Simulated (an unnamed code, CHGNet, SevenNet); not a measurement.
## TaN (P-6m2, No. 187, 2 atoms in the cell; start mp-1459; a measured phase of this formula has another space group): c axis length by level of theory

No measured value is used here.

```
level (code)           value (Å)
---------------------  ---------
CHGNet 0.3.0               2.922
SevenNet-0                 2.900
SevenNet-l3i5              2.901
LDA (unnamed code)                 [?]
PBE (unnamed code)               2.898
PBE-D3(BJ) (unnamed code)        2.881
r²SCAN+rVV10 (unnamed code)      2.880
r²SCAN0 (unnamed code)             [?]
```

Problem. Some entries are withheld; supply them.

Solution. 
- LDA (unnamed code), value (Å): 2.851
- r²SCAN0 (unnamed code), value (Å): 2.871

Density-functional levels without +SOC have no spin–orbit coupling. CHGNet 0.3.0, SevenNet-0, SevenNet-l3i5, LDA, PBE, PBE-D3(BJ), r²SCAN+rVV10, r²SCAN0: the relaxation could not lower the start's symmetry, so the cell can be a saddle point above a distorted one. Cutoffs and k meshes differ between the levels. The unnamed code's density-functional and Hartree–Fock values are scalar-relativistic unless marked +SOC, with PAW data made under PBE.

Machine-learned potentials (CHGNet 0.3.0, SevenNet-0, SevenNet-l3i5) are trained on DFT data: a solid inside that data is no test of them.

A start named mp-… is a Materials Project structure, which need not be a measured phase.
